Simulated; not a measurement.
We consider 1T (CdI2-type) MgCl2, described by PBE (plane waves, PAW).

Numerical settings: plane-wave cutoff 520 eV, 12×12×6 k mesh (along the axes of the cell as run), Fermi–Dirac smearing 0.01 eV, scalar-relativistic PAW data made under PBE.

The cell has the measured lattice parameters. Conventional cell: a = 3.6410 Å, b = 3.6410 Å, c = 5.9270 Å, α = 90.00°, β = 90.00°, γ = 120.00°.

```xyz
3
Lattice="3.6410 0.0000 0.0000 -1.8205 3.1532 0.0000 0.0000 0.0000 5.9270" Properties=species:S:1:pos:R:3 pbc="T T T"
Cl     0.0000     2.1021     1.3632
Cl     1.8205     1.0511     4.5638
Mg     0.0000     0.0000     0.0000
```

Question: List the 10 lowest band energies at Γ above −25 eV (eV, relative to the valence band maximum), grouping those that round alike.

Answer: At Γ: -13.82, -12.99, -3.12, -0.71 (×2), -0.27 (×2), 0.00, 5.54, 7.05.

Note: cell and atoms aren't relaxed at this level (largest force component 0.07 eV/Å, pressure 1.5 GPa).
